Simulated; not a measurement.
Start of a relaxation of Mg-slab on WS2 (a run towards one local minimum of the spacing) (WS2 trigonal-prismatic (1H); facing Mg atop S, held by symmetry; layers strained to one cell):

```yaml
crystal:
  lattice:
    - [3.15936, 0.00000, 0.00000]
    - [-1.57968, 2.73608, 0.00000]
    - [0.00000, 0.00000, 31.72000]
  atoms:
    - { symbol: S, position: [0.66667, 0.33333, 0.28373] }
    - { symbol: W, position: [0.33333, 0.66667, 0.33323] }
    - { symbol: S, position: [0.66667, 0.33333, 0.38272] }
    - { symbol: Mg, position: [0.66667, 0.33333, 0.47415] }
    - { symbol: Mg, position: [0.00000, 0.00000, 0.55485] }
    - { symbol: Mg, position: [0.66667, 0.33333, 0.63556] }
    - { symbol: Mg, position: [0.00000, 0.00000, 0.71627] }
```

The numbers are results of PBE+D3(BJ) (plane waves to 420 eV, PAW), not measurements. Scalar-relativistic, without spin–orbit coupling. Its k-point mesh 15×15×1, Fermi–Dirac width 0.05 eV. A dipole correction is on.

Held fixed: the whole cell; x and y of atoms 6, 7 are held; free forces relaxed under 0.012 eV/Å.

Q: What does it relax into, and how much energy is released?

A: The energy falls by 0.028 eV, and the end has space group P3m1, which the start had and the run cannot lower; the largest move of an atom within the cell is 0.118 Å (S3).

```yaml
crystal:
  lattice:
    - [3.15936, 0.00000, 0.00000]
    - [-1.57968, 2.73608, 0.00000]
    - [0.00000, 0.00000, 31.72000]
  atoms:
    - { symbol: S, position: [0.66667, 0.33333, 0.28649] }
    - { symbol: W, position: [0.33333, 0.66667, 0.33621] }
    - { symbol: S, position: [0.66667, 0.33333, 0.38645] }
    - { symbol: Mg, position: [0.66667, 0.33333, 0.47107] }
    - { symbol: Mg, position: [0.00000, 0.00000, 0.55216] }
    - { symbol: Mg, position: [0.66667, 0.33333, 0.63291] }
    - { symbol: Mg, position: [0.00000, 0.00000, 0.71522] }
```
